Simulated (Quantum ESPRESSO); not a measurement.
A self-consistent single point of GaAgSe2 (I-42d, 8 atoms in the cell) with Quantum ESPRESSO.

Method: PBE, PseudoDojo standard norm-conserving (PBE) pseudopotentials (plane waves; Quantum ESPRESSO).

The change in words: lattice scaled by 0.98. Reference geometry:
```
GaAgSe2
1.0
   -2.99235     2.99235     5.54885
    2.99235    -2.99235     5.54885
    2.99235     2.99235    -5.54885
Ga Ag Se
2 2 4
Cartesian
  2.99235   0.00000   2.77442
  0.00000   0.00000   5.54885
  0.00000   0.00000   0.00000
  0.00000   2.99235   2.77442
  1.49618   1.30682   4.16163
  4.29917   1.49618   1.38721
  1.49618   1.68553  -1.38721
 -1.30682   1.49617   6.93606
```

Reference input (self-consistent single point, DFT, PBE, plane waves, PseudoDojo standard norm-conserving (PBE) pseudopotentials): ecutwfc = 90 Ry; occupations = smearing; smearing = fd; degauss = 0.0036749 Ry; potentials = {Ga: Ga.upf, Ag: Ag.upf, Se: Se.upf}; K_POINTS = automatic 3 3 3 0 0 0; conv_thr = 1e-11 Ry; mixing_beta = 0.4. This run's input differs from it in these lines:

```diff
@@ -26,10 +26,10 @@
 ATOMIC_POSITIONS angstrom
-Ga    2.9923500000    0.0000000000    2.7744225000
-Ga    0.0000000000    0.0000000000    5.5488450000
+Ga    2.9325030000    0.0000000000    2.7189340000
+Ga    0.0000000000    0.0000000000    5.4378680000
 Ag    0.0000000000    0.0000000000    0.0000000000
-Ag    0.0000000000    2.9923500000    2.7744225000
-Se    1.4961750000    1.3068190920    4.1616337500
-Se    4.2991690920    1.4961750000    1.3872112500
-Se    1.4961750000    1.6855309080   -1.3872112500
-Se   -1.3068190920    1.4961750000    6.9360562500
+Ag    0.0000000000    2.9325030000    2.7189340000
+Se    1.4662515000    1.2806827102    4.0784010000
+Se    4.2131857102    1.4662515000    1.3594670000
+Se    1.4662515000    1.6518202898   -1.3594670000
+Se   -1.2806827102    1.4662515000    6.7973350000
 K_POINTS automatic
@@ -37,5 +37,5 @@
 CELL_PARAMETERS angstrom
-  -2.9923500000     2.9923500000     5.5488450000
-   2.9923500000    -2.9923500000     5.5488450000
-   2.9923500000     2.9923500000    -5.5488450000
+  -2.9325030000     2.9325030000     5.4378680000
+   2.9325030000    -2.9325030000     5.4378680000
+   2.9325030000     2.9325030000    -5.4378680000
```

Log, with long lists cut:

```
     Self-consistent Calculation

     iteration #  1     ecut=    90.00 Ry     beta= 0.40

     Threshold (ethr) on eigenvalues was too large:
     Diagonalizing with lowered threshold

     total energy              =   -1896.04657569 Ry
     estimated scf accuracy    <       0.23966785 Ry

     iteration #  2     ecut=    90.00 Ry     beta= 0.40

     total energy              =   -1896.09006354 Ry
     estimated scf accuracy    <       0.03314588 Ry

     iteration #  3     ecut=    90.00 Ry     beta= 0.40

     total energy              =   -1896.09355626 Ry
     estimated scf accuracy    <       0.00746573 Ry

   [... 8 blocks of this kind left out ...]

     iteration # 12     ecut=    90.00 Ry     beta= 0.40

     total energy              =   -1896.09403792 Ry
     estimated scf accuracy    <          1.3E-11 Ry

     iteration # 13     ecut=    90.00 Ry     beta= 0.40
     End of self-consistent calculation

   [... 7 lines left out ...]

   [... 7 lines left out ...]

     the Fermi energy is     9.5580 ev

!    total energy              =   -1896.09403792 Ry
     estimated scf accuracy    <          4.9E-13 Ry
     smearing contrib. (-TS)   =      -0.00001394 Ry
     internal energy E=F+TS    =   -1896.09402398 Ry

     convergence has been achieved in  13 iterations

     Forces acting on atoms (cartesian axes, Ry/au):

     atom    1 type  1   force =    -0.00000000   -0.00000000    0.00000000
     atom    2 type  1   force =     0.00000000    0.00000000    0.00000000
     atom    3 type  2   force =    -0.00000000   -0.00000000    0.00000000
     atom    4 type  2   force =     0.00000000   -0.00000000   -0.00000000
     atom    5 type  3   force =     0.00000000    0.01304217    0.00000000
   [... lines left out ...]

     Total force =     0.026084     Total SCF correction =     0.000000

          total   stress  (Ry/bohr**3)                   (kbar)     P=       63.98
   0.00044549   0.00000000   0.00000000           65.53        0.00        0.00
   0.00000000   0.00044549   0.00000000            0.00       65.53        0.00
   0.00000000   0.00000000   0.00041388            0.00        0.00       60.88

   JOB DONE.
```

The run converged in 13 iterations. Against the reference run the free energy goes up by 37.8 meV/atom, the pressure goes from 2.11 to 6.40 GPa, the largest force goes from 0.195 to 0.335 eV/Å and the gap on the mesh goes from 0.359 to 0.558 eV.

The starting cell comes from a database of computed structures (which also holds hypothetical and non-ambient phases and stackings), without a prior relaxation at this level. For this run, on top of that: lattice scaled by 0.98. With a pressure of about 6 GPa the cell is away from its equilibrium volume at this level.

Cost on one core of a shared machine: roughly 3 min.
